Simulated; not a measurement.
Consider ZnSiP2 in the chalcopyrite structure (space group I-42d, No. 122; a = 5.419 Å, c = 10.539 Å).

One thing is altered: cell and atoms relaxed at a pressure of 1.8 GPa.

Levels (PAW): PBE (420 eV, without spin-orbit coupling); r2SCAN (500 eV, scalar-relativistic without spin-orbit coupling); HSE06 (420 eV, without spin-orbit coupling); PBE+SOC (420 eV, spin-orbit coupling included).

One geometry, relaxed with PBE, under each level:

The valence-band top lists the three highest levels at Γ (Kramers pairs under SOC), from the VBM.

```json
[
 {"level": "PBE", "band gap": "1.31 eV", "lowest conduction level above the VBM at special points": "Γ 1.31 eV; M 1.52 eV; S₀ 1.65 eV; S 1.65 eV", "valence-band top at Γ": "0.00, -0.13, -0.13 eV", "electron mass": "1.4 mₑ along c, 0.26 mₑ across (at Γ)", "hole mass": "0.17 mₑ along c, 0.39 mₑ across (at Γ)", "pressure": "1.81 GPa"},
 {"level": "r2SCAN", "band gap": "1.55 eV", "lowest conduction level above the VBM at special points": "Γ 1.55 eV; M 1.77 eV; S₀ 1.90 eV; S 1.90 eV", "valence-band top at Γ": "–", "electron mass": "–", "hole mass": "–", "pressure": "-0.18 GPa"},
 {"level": "HSE06", "band gap": "(withheld)", "lowest conduction level above the VBM at special points": "(withheld)", "valence-band top at Γ": "–", "electron mass": "–", "hole mass": "–", "pressure": "–"},
 {"level": "PBE+SOC", "band gap": "1.31 eV", "lowest conduction level above the VBM at special points": "Γ 1.31 eV; M 1.52 eV; S₀ 1.64 eV; S 1.64 eV", "valence-band top at Γ": "0.00, -0.11, -0.16 eV", "electron mass": "1.4 mₑ along c, 0.26 mₑ across (at Γ)", "hole mass": "0.17 mₑ along c, 0.38 mₑ across (at Γ)", "pressure": "1.80 GPa"}
]
```

Question: Give the withheld HSE06 results.

Answer: 
- HSE06, band gap: 1.98 eV
- HSE06, lowest conduction level above the VBM at special points: Γ 1.98 eV; M 2.20 eV; S₀ 2.39 eV

Single points use the geometry relaxed with PBE. Their cutoffs differ, which shifts pressures a little. The spin-orbit shifts are approximate. Load acts through the strain it causes; cell and atoms are relaxed under it. Effective masses come from finite differences of ±0.01 Å⁻¹. Whether these cells are dynamically stable was not tested.
